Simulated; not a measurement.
**PBE against r2SCAN: SnTe, pressure 22.5 GPa**

The parent structure is SnTe in the rock salt structure (space group Fm-3m, No. 225; a = 6.409 Å).

(Cell as relaxed with PBE.)

Levels (PAW, earlier PAW set): PBE (420 eV, no spin-orbit coupling); r2SCAN (500 eV, no spin-orbit coupling).

Each level relaxes its own structure.

| base | PBE | r2SCAN |
|---|---|---|
| volume per atom | 32.91 Å³ | 32.33 Å³ |
| lattice parameter a | 6.409 Å | 6.371 Å |
| band gap | 0.05 eV | 0.13 eV |

It is then changed as follows: a hydrostatic pressure of 22.5 GPa.

```csv
quantity,PBE,r2SCAN
band gap,zero,___
lattice parameter a,5.813 Å,___
```

Task: Given the PBE results, estimate those of r2SCAN.

Result: 
- band gap, r2SCAN: zero
- lattice parameter a, r2SCAN: 5.802 Å

PBE's lattice parameter a lies 0.011 Å above r2SCAN's (0.2 %); the two agree on the band gap. Neither level is exact; r2SCAN is the comparison here, not a measurement.

Spin-orbit coupling, missing from the scalar runs, can matter with Te. Load acts through the strain it causes; cell and atoms are relaxed under it. Whether these cells are dynamically stable was not tested. Competing high-pressure phases were not computed. The final runs are not spin-polarised. A zero or small gap of SnTe can be the functional's error rather than a property of the material.
